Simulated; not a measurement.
Consider a (0001) superlattice of 1 layers of GaN and 5 of InN (both in the wurtzite type), in-plane lattice that of GaN; the cell holds Ga1N6In5.

Computed with PBE (plane waves to 420 eV, PAW). Spin–orbit coupling is left out; PBE gaps are too small against experiment. Its k-point mesh 12×12×2, Fermi–Dirac width 0.01 eV.

Predict its period and gap.


```
Quantity                                                                                Result
----------------------------------------------------------------------  ----------------------
period                                                                                 18.13 Å
in-plane lattice vector                                                                3.218 Å
strain of bulk InN held on this lattice, in plane and along the normal  -10.13 %, then +7.15 %
PBE gap of the superlattice over the mesh and listed points off it               under 0.05 eV
```
